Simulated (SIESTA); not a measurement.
# Short convergence ladders for InTe (Fm-3m, 2 atoms in the cell)

```
InTe
1.0
    0.00000     3.10423     3.10423
    3.10423     0.00000     3.10423
    3.10423     3.10423     0.00000
In Te
1 1
Direct
  0.00000   0.00000   0.00000
  0.50000   0.50000   0.50000
```

Base method: LDA PW92, numerical atomic orbitals DZP, PseudoDojo LDA standard norm-conserving potentials (rewritten from UPF to PSML) (SIESTA).

Base settings: XC.functional = LDA; XC.authors = PW92; potentials = PseudoDojo LDA standard; PAO.BasisSize = DZP; PAO.EnergyShift = 0.005 Ry; MeshCutoff = 350 Ry; kgrid.MonkhorstPack = 6 6 6; OccupationFunction = FD; ElectronicTemperature = 100 meV; MaxSCFIterations = 150.

Core times come from one kind of shared machine, to one figure; runs under 30 s give none. Machine load rules the times of short runs, so a coarse mesh can show a longer time than a finer one.

**Shifted k-point meshes**

Only quantities that move along the ladder and can be compared are tabulated.

| kgrid.MonkhorstPack | free energy less the last step's (meV/atom) | pressure (GPa) | core time / last (rough) |
|---|---|---|---|
| 2 2 2 shifted by 0.5 0.5 0.5 | 47.69 | -2.01 | – |
| 4 4 4 shifted by 0.5 0.5 0.5 | 8.75 | -1.31 | – |
| 6 6 6 shifted by 0.5 0.5 0.5 | 5.19 | -1.41 | 0.2 |
| 8 8 8 shifted by 0.5 0.5 0.5 | 1.92 | -1.34 | 0.2 |
| 10 10 10 shifted by 0.5 0.5 0.5 | 0.07 | -1.42 | 0.3 |
| 12 12 12 shifted by 0.5 0.5 0.5 | -0.03 | -1.40 | 0.5 |
| 15 15 15 shifted by 0.5 0.5 0.5 | 0.06 | -1.41 | 0.5 |
| 18 18 18 shifted by 0.5 0.5 0.5 | -0.01 | -1.41 | 0.8 |
| 20 20 20 shifted by 0.5 0.5 0.5 | 0.00 | -1.41 | 1 |

Coarsest kgrid.MonkhorstPack that holds the free energy within 0.5 meV/atom of the last step, with all finer ones: 10 10 10 shifted by 0.5 0.5 0.5, at about 0.3 of the last step's time; the step before is off by 1.9 meV/atom.

Coarsest kgrid.MonkhorstPack that holds the pressure within 0.5 GPa of the last step, with all finer ones: 4 4 4 shifted by 0.5 0.5 0.5; the step before is off by 0.60 GPa.

**The k-point mesh at a smearing width of 0.3 eV**

In this ladder: ElectronicTemperature = 300 meV.

Only quantities that move along the ladder and can be compared are tabulated.

```tsv
kgrid.MonkhorstPack	free energy less the last step's (meV/atom)	pressure (GPa)	core time / last (rough)
3 3 3	10.86	-1.10	–
4 4 4	-7.49	-1.34	0.3
5 5 5	11.01	-0.97	0.3
6 6 6	7.70	-0.94	–
7 7 7	4.49	-0.93	0.2
15 15 15	0.03	-1.02	0.6
18 18 18	0.00	-1.02	1
```

Coarsest kgrid.MonkhorstPack that holds the pressure within 0.2 GPa of the last step, with all finer ones: 5 5 5; the step before is off by 0.31 GPa.

Coarsest kgrid.MonkhorstPack that holds the free energy within 5 meV/atom of the last step, with all finer ones: 7 7 7; the step before is off by 7.7 meV/atom.

**The width of Methfessel-Paxton smearing**

In this ladder: kgrid.MonkhorstPack = 10 10 10; OccupationFunction = MP; OccupationMPOrder = 1.

Narrow widths need finer meshes than wide ones, so the last steps can hold mesh noise.

Only quantities that move along the ladder and can be compared are tabulated; pressure and forces are left out, as mesh noise rules them at narrow widths.

| ElectronicTemperature | free energy less the last step's (meV/atom) |
|---|---|
| 1000 meV | -0.01 |
| 500 meV | 2.14 |
| 300 meV | 1.21 |
| 200 meV | 0.10 |
| 100 meV | -0.16 |
| 50 meV | 0.00 |

Widest ElectronicTemperature that holds the free energy within 0.5 meV/atom of the last step, with all finer ones: 200 meV; the step before is off by 1.2 meV/atom.

On the base run: the starting cell comes from a database of computed structures (which also holds hypothetical and non-ambient phases and stackings), without a prior relaxation at this level. Its lattice was rescaled by up to half a per cent. Values carry the incompleteness of an atom-centred basis.

Left out of this page: 2 runs of the series outside the window shown, repeating another row's setting, or not comparable.
